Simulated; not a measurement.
composition GaSi15, cell Ga4Si60, brought to this temperature after a much hotter stage [in the run: it was liquid; mean temperature 2400 K (target 2340 K)]; MD at a mean temperature of 2400 K and a mean pressure of 0.0 GPa, 5.0 ps sampled (in preparation the cell's shape was held), k-points: one point, (1/4, 1/4, 1/4), no spin polarisation or spin-orbit coupling.

Prepared at the same level. The solute's share, one atom in sixteen, is far above doping levels in devices. On the run's last frame a denser k-mesh moved the forces by 0.099 eV/Å rms, the static pressure by 0.13 GPa and the free energy by 1 meV/atom, which is about how far such values are converged. Warnings of the run: stress scf threshold loose, symmetry auto disabled.

Give the density; Si-Ga-Si angle; Ga-Si-Si angle at the level PBE. Atoms count as neighbours within 3.86 Å (Ga-Si) and 3.5 Å (Si-Si).


| Item | Value |
|---|---|
| density | 2.49 g/cm³ |
| Si-Ga-Si angle | mean 95°, spread 35°, broad, with about equally high maxima near 50° and 92° |
| Ga-Si-Si angle | mean 98°, spread 34°, broad and nearly flat between about 50° and 110° |
